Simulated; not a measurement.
Consider Re-vacancy pair (Re on one host W site, one W site vacant) in bcc W, neutral cell. The step: direct exchange of Re with the vacancy (Re-vacancy distance between ideal sites 2.76 Å throughout); the atom moves 2.75 Å along (0.50, 0.50, 0.50) of the unit cell; the moving atom starts with neighbours 3 W at 2.73, 4 W at 2.75, W at 3.15, 2 W at 3.16, 2 W at 3.18, W at 3.22 Å and ends with 3 W at 2.73, 4 W at 2.75, W at 3.15, 2 W at 3.16, 2 W at 3.18, W at 3.22 Å. A PBE band (plane-wave PAW, a 2×2×3 k-point mesh shifted by half a step, 36 host sites, 37 SCF runs with any check of the saddle's order, static, no finite-size correction) gives a forward barrier of 1.60 eV. The saddle point's order was not checked, and it lies on a symmetry element of the cell, where a band can be held. Forms of the defect that were not tried may lie lower.

Single points at the band's start and saddle point can refine it. Rough cost of one point, in units of the band's mean SCF on the same machine:

```csv
Level,Cost of one point
"PBE, a 3×3×5 k-point mesh shifted by half a step",about 4
"r2SCAN at 500 eV, a 2×2×3 k-point mesh shifted by half a step",about 2
```

**Question.** Which of these move the barrier by more than 0.1 eV, and how far does each move it?

**Answer.** PBE, a 3×3×5 k-point mesh shifted by half a step: +0.14 eV; r2SCAN at 500 eV, a 2×2×3 k-point mesh shifted by half a step: +0.23 eV. Each functional is compared with PBE at the same k-points.

The program is a code for electronic structure.
